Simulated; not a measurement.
TlBr under load (space group R-3m), r2SCAN+D4 with spin-orbit coupling, rigid bands. Condition of this run: uniaxial stress along [111] of -2 GPa (compression positive) (the target of the relaxation), which is tension. The relaxed cell is a rocksalt-like structure stretched along [111], with six neighbours to each ion, not TlBr's usual CsCl-type phase with eight, so the values below don't describe ordinary TlBr. Band gap 1.52 eV, N_c = 1.60e19 cm⁻³ and N_v = 7.53e18 cm⁻³ at 300 K, conductivity masses of 0.331 mₑ (electrons) and 0.439 mₑ (holes). Take k_BT = 0.02585 eV.

Task: Find the intrinsic carrier density and the intrinsic Fermi level.

Result: n_i = √(N_c N_v) exp(−E_g/2k_BT) = 1.10e19 × exp(−29.40) = 1.9e6 cm⁻³. The level lies (k_BT/2) ln(N_v/N_c) = -10 meV from mid-gap (positive towards the conduction band). Each 0.1 eV added to the gap lowers n_i by a factor of 6.9.

Task: What built-in voltage has an abrupt junction with N_A = 1e16 and N_D = 1e18 cm⁻³, all dopants ionised?

Result: V_bi = E_g/e − (k_BT/e) ln(N_c N_v/(N_A N_D)) = 1.52 − 0.02585 × 9.40 = 1.28 V, for the computed gap.

Task: A film of it is 5 nm thick. Estimate the confinement energies in an infinite well.

Result: ħ²π²/(2m t²) = 0.376 eV·nm²/(m/mₑ × t²) gives 45.4 meV for electrons and 34.3 meV for holes, so the gap would widen to about 1.60 eV. Finite barriers and nonparabolic bands lower this, and with several valleys or bands the heaviest mass along the normal sets the lowest level, not this average.

Rigid bands with the computed gap; masses take one relaxation time for all states. Geometry: cell and atoms relaxed with r2SCAN+D4.
